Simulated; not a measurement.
Amorphous Si$_{30}$N$_{40}$Co, 71 atoms at 2.94 g/cm³, one PBE-relaxed geometry, zone centre. Methods: PBE, scalar-relativistic without spin-orbit coupling; r2SCAN, scalar-relativistic without spin-orbit coupling; HSE06, scalar-relativistic without spin-orbit coupling. Plane waves to 420 eV (r2SCAN 500 eV); exact exchange is cut at the cell's faces. In the spin-polarised cell the level spacing at the Fermi energy can part levels of unlike spin. The cell's total moment is 1 μB at PBE and r2SCAN but 3 μB at HSE06, so HSE06 is compared in another spin state. At PBE the levels at both edges of the gap are localised (band-tail or defect states), and the nearest spread-out levels lie 2.9 eV apart at the zone centre.

Preparation: random packing, a CHGNet melt and quench, and a DFT relaxation. N atoms were pushed apart under 1.9 Å during the dynamics, to hinder bonds among them. The hot cell started wider than the set density and was brought back towards it in steps. It is the lowest in DFT energy of 2 quenches. It is a model cell: composition and starting density were chosen by hand, and all elements were melted together. No dispersion term was used. Its density started from a set value of 3.04 and ended at 2.94 g/cm³. The simulated quench (nominally 450 K/ps over its main leg) is rapid and tends to freeze in more defects than a deposited or slowly cooled glass has. One small periodic cell is one sample of the glass; other quenches scatter about these values. Volume and shape were free in the relaxation. On a 2×2×2 Γ-centred mesh force components of up to 0.12 eV/Å stay, since the relaxation ran on the zone centre alone.

The relaxation ran on the zone centre alone. At PBE the level spacing at the Fermi energy is 0.87 eV on a 2×2×2 Γ-centred mesh, and the spacing at the zone centre alone 0.92 eV.

Problem. What zone-centre spacing does r2SCAN give, roughly?

Solution. 1.53 eV (+0.61 eV against PBE).

Problem. What zone-centre spacing does HSE06 give, roughly?

Solution. 2.30 eV (+1.38 eV against PBE). This difference holds both the change of functional and the change of spin state from 1 to 3 μB.

The highest filled and the lowest empty state spread over these numbers of atoms (participation numbers): PBE: 1.8 and 2.1; r2SCAN: 1.8 and 10.7; HSE06: 4.3 and 7.3.
